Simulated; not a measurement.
Start of a relaxation of tetragonal MoSi2 (1 1 0) on zinc-blende CdTe (1 1 1) (film strained to the substrate, started from cuts of the bulks and a machine-learned relaxation; slabs Cd4Te4 and Mo4Si8, which can lie off the formulas), prepared with a machine-learned potential:

```yaml
crystal:
  lattice:
    - [4.68105, 0.00000, 0.02363]
    - [-2.34052, 4.05391, -0.00907]
    - [3.25474, -1.33376, 25.72055]
  atoms:
    - { symbol: Cd, position: [0.99505, 0.98649, 0.15305] }
    - { symbol: Cd, position: [0.25005, 0.70069, 0.30372] }
    - { symbol: Cd, position: [0.50845, 0.41651, 0.45422] }
    - { symbol: Cd, position: [0.71755, 0.18060, 0.60530] }
    - { symbol: Te, position: [0.14564, 0.02538, 0.03818] }
    - { symbol: Te, position: [0.30763, 0.66609, 0.19128] }
    - { symbol: Te, position: [0.56181, 0.38001, 0.34254] }
    - { symbol: Te, position: [0.81647, 0.09908, 0.49515] }
    - { symbol: Mo, position: [0.16169, 0.72463, 0.69623] }
    - { symbol: Mo, position: [0.61037, 0.25666, 0.77729] }
    - { symbol: Mo, position: [0.07342, 0.78653, 0.86563] }
    - { symbol: Mo, position: [0.50688, 0.29797, 0.94701] }
    - { symbol: Si, position: [0.83471, 0.05134, 0.69386] }
    - { symbol: Si, position: [0.49322, 0.39308, 0.69080] }
    - { symbol: Si, position: [0.27683, 0.58559, 0.77926] }
    - { symbol: Si, position: [0.94626, 0.91453, 0.77971] }
    - { symbol: Si, position: [0.73743, 0.12210, 0.86331] }
    - { symbol: Si, position: [0.39923, 0.45101, 0.86422] }
    - { symbol: Si, position: [0.15804, 0.62029, 0.95122] }
    - { symbol: Si, position: [0.81869, 0.94847, 0.94943] }
```

Level of theory: PBE (plane waves to 420 eV, PAW). No spin–orbit coupling; the runs are not spin-polarised. Its k-point mesh 8×8×1, Fermi–Dirac width 0.05 eV.

Held fixed: cell quantities a, b, gamma; free forces relaxed under 0.04 eV/Å.

**Question.** What does it relax into, and how much energy is released?

**Answer.** The energy falls by 0.734 eV, and the end has space group P1.

```yaml
crystal:
  lattice:
    - [4.67563, 0.00030, 0.22629]
    - [-2.33735, 4.05373, -0.12776]
    - [4.36456, -1.44353, 25.70066]
  atoms:
    - { symbol: Cd, position: [0.02525, 0.79195, 0.14385] }
    - { symbol: Cd, position: [0.19185, 0.52622, 0.29434] }
    - { symbol: Cd, position: [0.37683, 0.25348, 0.44407] }
    - { symbol: Cd, position: [0.46694, 0.87592, 0.59387] }
    - { symbol: Te, position: [0.93404, 0.96472, 0.04386] }
    - { symbol: Te, position: [0.31893, 0.47681, 0.18059] }
    - { symbol: Te, position: [0.48829, 0.20651, 0.33111] }
    - { symbol: Te, position: [0.67026, 0.93300, 0.48205] }
    - { symbol: Mo, position: [0.28142, 0.83088, 0.69885] }
    - { symbol: Mo, position: [0.69534, 0.36444, 0.78520] }
    - { symbol: Mo, position: [0.10683, 0.89778, 0.87413] }
    - { symbol: Mo, position: [0.52027, 0.43090, 0.95957] }
    - { symbol: Si, position: [0.95209, 0.17457, 0.69423] }
    - { symbol: Si, position: [0.63191, 0.49524, 0.69403] }
    - { symbol: Si, position: [0.36330, 0.69873, 0.78255] }
    - { symbol: Si, position: [0.03333, 0.02857, 0.78267] }
    - { symbol: Si, position: [0.76857, 0.23816, 0.87145] }
    - { symbol: Si, position: [0.44830, 0.55811, 0.87171] }
    - { symbol: Si, position: [0.20148, 0.75129, 0.95778] }
    - { symbol: Si, position: [0.84415, 0.10976, 0.95550] }
```
